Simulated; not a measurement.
Base system: MgS in the rock salt structure (space group Fm-3m, No. 225; a = 5.155 Å). Axes: x, y, z lie along the cube axes.

It is then changed as follows: uniaxial stress, 3 GPa tension along z; all other stress components relax to zero.

Levels (PAW): PBE-D3(BJ) (420 eV, no spin-orbit coupling); r2SCAN (500 eV, scalar-relativistic without spin-orbit coupling); HSE06 (420 eV, spin-orbit coupling left out).

One geometry, relaxed with PBE-D3(BJ), under each level:

| level | band gap | lowest conduction level above the VBM at special points | electron mass | hole mass |
|---|---|---|---|---|
| PBE-D3(BJ) | 2.70 eV | X 2.70 eV; M 2.85 eV; Γ 3.76 eV; S₀ 4.05 eV | 0.51 mₑ along k, 0.30 mₑ across (at X) | 0.24 mₑ along z, 0.97 mₑ across (at Γ) |
| r2SCAN | 3.37 eV | X 3.37 eV; M 3.53 eV; Γ 4.68 eV; S₀ 4.70 eV | 0.51 mₑ along k, 0.31 mₑ across (at X) | 0.27 mₑ along z, 0.95 mₑ across (at Γ) |
| HSE06 | 3.71 eV | X 3.71 eV; M 3.87 eV; Γ 4.86 eV | – | – |

Single points use the geometry relaxed with PBE-D3(BJ). HSE06 gaps are upper bounds (no full band path). Load acts through the strain it causes; cell and atoms are relaxed under it. Masses are band curvatures over ±0.01 Å⁻¹ around the edge. Along k means along the line from Γ to the band edge. Beyond what the load breaks, stability against distortions was not tested. The base started in Pnma and relaxed to Fm-3m at this level. Labels are those of the standard path for the cell's own space group.
